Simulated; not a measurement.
Response to strain in SrTiO3

The parent structure is SrTiO3 in the cubic perovskite structure (space group Pm-3m, No. 221).

```
CELL_PARAMETERS angstrom
      3.93642     0.00000     0.00000
      0.00000     3.93642     0.00000
      0.00000     0.00000     3.93642
ATOMIC_POSITIONS crystal
  Sr 0.00000 0.00000 0.00000
  Ti 0.50000 0.50000 0.50000
  O  0.50000 0.00000 0.50000
  O  0.00000 0.50000 0.50000
  O  0.50000 0.50000 0.00000
```

Cartesian axes are those of the cell as printed.

Strains are applied to the cell and any free atomic positions relax; under biaxial strain the out-of-plane vector relaxes too.

All numbers come from Kohn–Sham DFT with the PBE functional, run with PAW and 420 eV plane waves, scalar-relativistic without spin-orbit coupling.

Notes on the quantities. energy relative to the base: free energy F.

```tsv
biaxial strain, plane normal [001], relaxed out of plane (%)	energy relative to the base (meV/atom)
0	0.0
0.6	0.9
1.2	?
1.8	8.1
2.4	14.2
3	21.8
```

Q: Fit ΔE = Aε² + Bε³ (ε in %) to the rows shown and predict the withheld row.

A: Least squares on the printed values gives A = 2.62 and B = -0.066 meV/atom (largest residual 0.0 meV/atom); this predicts 3.7 meV/atom, and the run gives 3.7 meV/atom, in agreement.

Whether these cells are dynamically stable was not tested. All final runs are without spin polarisation. Many cubic perovskites are stable only at high temperature; tilts and polar distortions were not tested.
